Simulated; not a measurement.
# A computed series for InSb: point defects

Base system: a 16-atom supercell of InSb in the rock salt structure (space group Fm-3m, No. 225) at its relaxed geometry. This is not the zinc-blende structure that InSb has at ambient conditions, and it is metallic here.

```
InSb
1.0
    0.00000     6.08800     6.08800
    6.08800     0.00000     6.08800
    6.08800     6.08800     0.00000
Sb In
8 8
Cartesian
  0.00000   0.00000   0.00000
  3.04400   3.04400   0.00000
  3.04400   0.00000   3.04400
  6.08800   3.04400   3.04400
  0.00000   3.04400   3.04400
  3.04400   6.08800   3.04400
  3.04400   3.04400   6.08800
  6.08800   6.08800   6.08800
  3.04400   3.04400   3.04400
  6.08800   6.08800   3.04400
  6.08800   3.04400   6.08800
  9.13200   6.08800   6.08800
  3.04400   6.08800   6.08800
  6.08800   9.13200   6.08800
  6.08800   6.08800   9.13200
  9.13200   9.13200   9.13200
```

One neutral defect a cell, atoms relaxed at fixed cell.

Method: r2SCAN, PAW, 500 eV (no SOC, not spin-polarised, so magnetic states of the defects were not tried). The supercells use a 5×5×5 k-mesh, the host's relaxation a 13×13×13 mesh on the 2-atom cell. The perfect supercell's pressure comes from this change of mesh, so pressures of about 0.1 GPa carry no meaning.

```csv
variant,largest internal atomic displacement,energy gained by relaxation,pressure
perfect supercell,–,–,-0.1 GPa
Sb on a In site (antisite),0.01 Å,0.00 eV,0.3 GPa
Sb vacancy,0.11 Å,0.12 eV,0.1 GPa
Ta on a In site,0.21 Å,0.75 eV,0.0 GPa
```

Small neutral supercell, no image correction; dilute-limit values will differ. Relaxations can't break the symmetry they start with, and stability was not tested.
